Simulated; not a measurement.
Starting geometry of a relaxation of a model of amorphous Al56O90H4 on silicon (001), as a machine-learned potential (CHGNet) left it. It is a model cell: composition and starting density were chosen by hand.

```
CELL_PARAMETERS angstrom
     11.60362     0.00000     0.00000
      0.00000    11.60362     0.00000
      0.00000     0.00000    25.78952
ATOMIC_POSITIONS crystal
  Si 0.92742 0.06185 0.02677
  Si 0.88096 0.39435 0.97389
  Si 0.97083 0.76320 0.98149
  Si 0.33409 0.00227 0.00535
  Si 0.28264 0.34198 0.01650
  Si 0.35710 0.66462 0.01132
  Si 0.71182 0.02969 0.01439
  Si 0.66998 0.34095 0.00782
  Si 0.63978 0.69258 0.00501
  Si 0.98518 0.22108 0.07726
  Si 0.97615 0.42729 0.06269
  Si 0.98399 0.86773 0.06014
  Si 0.32313 0.16859 0.05936
  Si 0.32301 0.50469 0.06510
  Si 0.32910 0.83872 0.05916
  Si 0.66846 0.18636 0.06759
  Si 0.65427 0.51607 0.05566
  Si 0.66166 0.85384 0.05972
  Si 0.16137 0.17104 0.11720
  Si 0.15052 0.49858 0.11258
  Si 0.15713 0.84039 0.11097
  Si 0.49198 0.17355 0.11367
  Si 0.49426 0.50521 0.11376
  Si 0.49513 0.84519 0.11336
  Si 0.82259 0.18316 0.12658
  Si 0.82205 0.50390 0.11169
  Si 0.82422 0.84016 0.11465
  Si 0.15956 0.00113 0.16881
  Si 0.16149 0.33802 0.16987
  Si 0.15430 0.67119 0.16477
  Si 0.49394 0.00724 0.16872
  Si 0.49296 0.33856 0.16755
  Si 0.49349 0.67407 0.16663
  Si 0.82710 0.00456 0.17173
  Si 0.82294 0.35118 0.17409
  Si 0.82752 0.67002 0.16629
  Si 0.99371 0.00173 0.22438
  Si 0.99502 0.33875 0.22419
  Si 0.99274 0.67172 0.22119
  Si 0.32666 0.00140 0.22209
  Si 0.32789 0.33537 0.22154
  Si 0.32423 0.67176 0.21929
  Si 0.66082 0.00348 0.22370
  Si 0.65567 0.33944 0.22358
  Si 0.66025 0.67307 0.22043
  Si 0.99260 0.16968 0.27719
  Si 0.99533 0.50587 0.27529
  Si 0.98973 0.83510 0.27820
  Si 0.32671 0.16771 0.27546
  Si 0.32612 0.50397 0.27255
  Si 0.32598 0.83509 0.27590
  Si 0.66387 0.17091 0.27617
  Si 0.65672 0.50769 0.27420
  Si 0.66218 0.83614 0.27714
  Si 0.15762 0.16677 0.32987
  Si 0.16492 0.50105 0.32817
  Si 0.15617 0.83292 0.33086
  Si 0.49727 0.16719 0.32694
  Si 0.48907 0.50361 0.32632
  Si 0.49541 0.83489 0.32953
  Si 0.82802 0.16986 0.33207
  Si 0.82402 0.50603 0.32652
  Si 0.82336 0.83691 0.33480
  Si 0.15213 0.00086 0.38394
  Si 0.16244 0.33301 0.38300
  Si 0.15803 0.66356 0.38360
  Si 0.50804 0.00449 0.38111
  Si 0.49416 0.33529 0.37758
  Si 0.48282 0.66503 0.38044
  Si 0.82196 0.01040 0.39073
  Si 0.82659 0.34230 0.38115
  Si 0.81772 0.66202 0.38480
  Si 0.98732 0.01293 0.44200
  Si 0.99499 0.39321 0.42692
  Si 0.98899 0.59722 0.42324
  Si 0.33205 0.01284 0.42305
  Si 0.33389 0.29940 0.42904
  Si 0.32146 0.66163 0.44029
  Si 0.66958 0.05936 0.45280
  Si 0.65721 0.35586 0.42842
  Si 0.64091 0.62646 0.43327
  Al 0.23631 0.61700 0.65214
  Al 0.26207 0.78898 0.55217
  Al 0.63731 0.19781 0.54913
  Al 0.85109 0.45399 0.70808
  Al 0.08966 0.58206 0.55851
  Al 0.72136 0.00240 0.91848
  Al 0.35180 0.55283 0.76586
  Al 0.89376 0.21694 0.52636
  Al 0.80594 0.64267 0.90434
  Al 0.29936 0.75779 0.85316
  Al 0.15141 0.35803 0.93261
  Al 0.46576 0.41611 0.94436
  Al 0.07313 0.61372 0.73663
  Al 0.57086 0.75338 0.91403
  Al 0.97985 0.01703 0.72704
  Al 0.33083 0.44193 0.53656
  Al 0.43645 0.23143 0.72740
  Al 0.09425 0.99210 0.94228
  Al 0.16090 0.62027 0.93157
  Al 0.23049 0.15509 0.85452
  Al 0.16625 0.96359 0.80128
  Al 0.96278 0.17409 0.90633
  Al 0.44827 0.48616 0.62381
  Al 0.16826 0.42138 0.82743
  Al 0.16476 0.36461 0.70892
  Al 0.70265 0.71347 0.60201
  Al 0.62631 0.82878 0.52030
  Al 0.06602 0.17003 0.63449
  Al 0.36428 0.22306 0.62290
  Al 0.64802 0.31098 0.64668
  Al 0.65426 0.87536 0.81507
  Al 0.96057 0.27110 0.78228
  Al 0.36371 0.96757 0.89956
  Al 0.68526 0.28131 0.77324
  Al 0.05680 0.98837 0.53913
  Al 0.82511 0.07176 0.81846
  Al 0.49470 0.96322 0.73315
  Al 0.03208 0.63540 0.83732
  Al 0.89546 0.89923 0.64001
  Al 0.58481 0.51581 0.83697
  Al 0.87127 0.52657 0.54378
  Al 0.29286 0.79747 0.73071
  Al 0.27099 0.01425 0.58911
  Al 0.92109 0.82343 0.80781
  Al 0.71146 0.08925 0.67333
  Al 0.67482 0.81243 0.70024
  Al 0.61954 0.47935 0.53939
  Al 0.43361 0.18382 0.50642
  Al 0.93874 0.36210 0.61163
  Al 0.90966 0.80224 0.52494
  Al 0.55423 0.13306 0.96204
  Al 0.82895 0.40465 0.85659
  Al 0.24482 0.09669 0.71891
  Al 0.45738 0.77506 0.63399
  Al 0.60698 0.56770 0.71278
  Al 0.54129 0.12452 0.83146
  O  0.68941 0.40238 0.82573
  O  0.54451 0.97948 0.79907
  O  0.80921 0.37837 0.65063
  O  0.15897 0.70361 0.87167
  O  0.34663 0.86339 0.60206
  O  0.00251 0.88155 0.68819
  O  0.64104 0.78063 0.76360
  O  0.94254 0.20868 0.59538
  O  0.84938 0.06576 0.88591
  O  0.56774 0.45910 0.66547
  O  0.19722 0.11027 0.79066
  O  0.98306 0.50627 0.59499
  O  0.72820 0.57240 0.57146
  O  0.42679 0.83905 0.70150
  O  0.59836 0.69468 0.66829
  O  0.76652 0.79504 0.54778
  O  0.32086 0.44234 0.81162
  O  0.83926 0.71764 0.96175
  O  0.99436 0.50762 0.70626
  O  0.08182 0.31903 0.65296
  O  0.48712 0.25117 0.66243
  O  0.60219 0.10456 0.89641
  O  0.09561 0.33919 0.77208
  O  0.25909 0.90673 0.84838
  O  0.75089 0.55632 0.72778
  O  0.02073 0.86239 0.94120
  O  0.36660 0.32977 0.49356
  O  0.98906 0.31219 0.94148
  O  0.95917 0.89754 0.57872
  O  0.75586 0.16095 0.50685
  O  0.19087 0.29625 0.86878
  O  0.68121 0.22186 0.70733
  O  0.67821 0.15720 0.61479
  O  0.65659 0.63539 0.87211
  O  0.60449 0.71391 0.47971
  O  0.01956 0.93573 0.79076
  O  0.85305 0.02569 0.67691
  O  0.31811 0.36222 0.95152
  O  0.70012 0.15162 0.80955
  O  0.99110 0.71108 0.77401
  O  0.92281 0.12522 0.77098
  O  0.62932 0.96742 0.49801
  O  0.31943 0.72900 0.49763
  O  0.98849 0.09164 0.96807
  O  0.51219 0.54897 0.77019
  O  0.42855 0.80649 0.88721
  O  0.24636 0.97613 0.95169
  O  0.25475 0.50261 0.70794
  O  0.13378 0.55675 0.79529
  O  0.56832 0.78802 0.58421
  O  0.87532 0.37063 0.53993
  O  0.99046 0.10557 0.49657
  O  0.19289 0.49327 0.53290
  O  0.37875 0.10499 0.86342
  O  0.17724 0.68592 0.59398
  O  0.28338 0.26267 0.71585
  O  0.78511 0.79705 0.65170
  O  0.90609 0.72388 0.86126
  O  0.13020 0.48937 0.89395
  O  0.62486 0.96410 0.69361
  O  0.91314 0.51609 0.82360
  O  0.34256 0.37591 0.60495
  O  0.55640 0.29477 0.96381
  O  0.08732 0.10411 0.69679
  O  0.83804 0.48439 0.91706
  O  0.52114 0.25065 0.78480
  O  0.83872 0.34191 0.75679
  O  0.47250 0.51427 0.55578
  O  0.96528 0.65900 0.52980
  O  0.66240 0.87197 0.88415
  O  0.32852 0.70462 0.78533
  O  0.38820 0.62993 0.64082
  O  0.05535 0.65164 0.97652
  O  0.30122 0.63917 0.95308
  O  0.91712 0.27572 0.84958
  O  0.19784 0.92311 0.53782
  O  0.63098 0.34645 0.57452
  O  0.64459 0.49483 0.46997
  O  0.17663 0.71148 0.70159
  O  0.44228 0.02263 0.96069
  O  0.29096 0.09611 0.64947
  O  0.09984 0.08935 0.88503
  O  0.48101 0.45278 0.87748
  O  0.98846 0.89366 0.48230
  O  0.80151 0.92128 0.80218
  O  0.36082 0.13475 0.56326
  O  0.40380 0.08214 0.73389
  O  0.33507 0.15212 0.44946
  O  0.22574 0.92958 0.73923
  O  0.12307 0.07640 0.58848
  H  0.33339 0.54296 0.46004
  H  0.06705 0.82754 0.69249
  H  0.86500 0.54850 0.79557
  H  0.38220 0.43588 0.84132
```

Calculation: PBE, scalar-relativistic without spin-orbit coupling (plane waves to 420 eV, PAW). Sampling: the zone centre alone; Fermi-Dirac width 0.05 eV; no spin polarisation. The cell may change along c alone.

Neighbours within Si-Si 2.60 Å, Si-Al 2.55 Å, Si-O 2.12 Å, Si-H 1.70 Å, Al-Al 2.66 Å, Al-O 2.40 Å, Al-H 1.82 Å, O-O 1.58 Å, O-H 1.16 Å, H-H 0.90 Å count as bonded. Two cations that share two anions don't count as bonded, nor two that share one unless they lie closer than Si-Si 2.38 Å, Si-Al 2.48 Å, Al-Al 2.59 Å.

**Question.** What does the relaxation do?

**Answer.** The energy falls by 42 meV/atom in 33 steps, and the largest force component goes from 1.59 to 0.022 eV/Å. Self-consistency was reached. The volume changes by -2.4 %, to 3388.4 Å³ (the energy change holds a step of up to some meV/atom where a fresh plane-wave basis is taken at the new cell). Stress components of up to 1.6 GPa stay. Mean coordination at one set of cut-offs (metal atoms count anions alone where O, N, F or Cl are present; crystal and film together): Si 3.85 to 3.98, Al 4.18 to 4.23, O 2.88 to 2.90, H 1.00 to 1.00. A later run seeded with moments lost them.

**Question.** Which 12 atoms move most, and how (Å, apart from the cell's own change and a common shift)?

**Answer.** 
```
atom      dx     dy     dz
-----  -----  -----  -----
Si80    0.19  -1.41   0.04
O175    0.99  -0.83   0.20
O185   -0.67   0.10  -0.46
Si79   -0.34  -0.33  -0.66
Al132  -0.52   0.51  -0.35
O167   -0.10   0.72  -0.35
Si9    -0.66  -0.14   0.00
O200    0.64   0.04  -0.17
Al89    0.11   0.50  -0.39
Si75   -0.30  -0.37   0.39
O208    0.18   0.27   0.50
Al88    0.35   0.40   0.20
```
